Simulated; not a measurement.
LiCl (rock salt), cut as (100) film, 4 layers, bare; geometry relaxed with PBE. The relaxation kept the symmetry of its start, so a lower minimum of less symmetry isn't excluded. The in-plane lattice is held at the bulk value. The smallest surface cell admits no reconstruction. With PBE the gap on the k-mesh of the run is 5.85 eV. k-points: Γ-centred 7×7×1 mesh; occupations: Fermi-Dirac, 0.020 eV; spin polarisation not allowed. No spin-orbit coupling.

Q: What gap does HSE06 give on the same geometry and mesh?

A: 7.08 eV, wider by 1.22 eV. The lowest empty level lies near the vacuum level and may be a loosely bound state.
